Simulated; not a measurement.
Substrate model: Si(111) 1x1 surface, 6 top atoms, 3 bilayers, bottom bilayer H-capped and fixed, every top atom capped by H; cell 11.5 x 6.6 Å; one H replaced by OH; about 7 Å thick over the host's atoms, 18 atoms held. Method: PBE-D3(BJ) (plane waves to 420 eV, PAW). k mesh 1 x 2 x 1. The slab states were run without spin polarisation. No Hubbard U. Results hold for this slab, coverage and mesh. No zero-point or entropy terms are included. Each state was relaxed from one prepared geometry.

End state of this step: TiCl4, bound to one O-H group, takes the H of a neighbouring Si-H group, whose Si it binds too. Atoms near the product:

```
atom     x (Å)  y (Å)   z (Å)
------  ------  -----  ------
H(14)    0.004  0.022  11.038
H(15)   -1.474  1.914  13.154
H(45)   -3.878  0.097  11.035
H(46)   -1.909  3.331  11.062
Ti(a0)   2.977  3.174  12.069
Cl(a1)   2.804  5.165  12.917
Cl(a2)  -2.688  1.568  13.443
Cl(a3)   0.988  2.298  12.540
Cl(a4)   4.241  1.739  13.286
```

Q: What energy does it take to move HCl into the gas, one a cell, with the surface relaxed behind it, and what are its closest contacts before it leaves?

A: 0.21 eV. Its closest contacts to the rest of the cell: H(15)...H(46) 2.56 Å, H(15)...Cl(a3) 2.57 Å, Cl(a2)...H(45) 3.06 Å.
